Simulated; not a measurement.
# (Zn,Be)Se: BeZn7Se8

A 16-atom cell of (Zn,Be)Se started in the zinc blende structure, site fractions Zn 0.875, Be 0.125, short-range order -0.14 among the nearest mixed sites of the first mixed sublattice (0 is random, a negative value favours unlike neighbours), space group F-43m at the end, an ordered arrangement that its symmetry holds.

The mixing enthalpy is taken against the end members in the zinc blende type, relaxed in the same cell and mesh.

Calculation: PBE (plane waves to 420 eV, PAW). No spin–orbit coupling; PBE gaps are too small against experiment. Its k-point mesh 4×4×4, Fermi–Dirac width 0.01 eV.

```
Item                                                                                                    Value
----------------------------------------------------------  -------------------------------------------------
volume per atom                                                                                      22.76 Å³
Se–Zn bonds (within 1.22 times the sum of covalent radii)        2.475 Å on average, from 2.451 to 2.499 (28)
Be–Se bonds (within 1.22 times the sum of covalent radii)         2.318 Å on average, from 2.318 to 2.318 (4)
mixing enthalpy per site of the mixed sublattice                                                       31 meV
departure of the mean lattice parameter from Vegard's line  under 0.15 %, inside the noise of the relaxations
PBE gap over the mesh and listed points off it                                                        1.41 eV
```

```xyz
16
Lattice="0.0000 5.6680 5.6680 5.6680 0.0000 5.6680 5.6680 5.6680 0.0000" Properties=species:S:1:pos:R:3 pbc="T T T"
Zn     0.0078     0.0000     0.0000
Zn     2.8340     2.8262     0.0000
Zn     2.8340     0.0000     2.8262
Zn     5.6680     2.8340     2.8340
Be     0.0000     2.8340     2.8340
Zn     2.8340     5.6680     2.8419
Zn     2.8340     2.8419     5.6680
Zn     5.6602     5.6680     5.6680
Se     1.3384     1.4956     1.4956
Se     4.2532     4.2488     1.4192
Se     4.2532     1.4192     4.2488
Se     7.0828     4.2488     4.2488
Se     1.3384     4.1724     4.1724
Se     4.3296     7.1636     4.1724
Se     4.3296     4.1724     7.1636
Se     7.0828     7.0872     7.0872
```
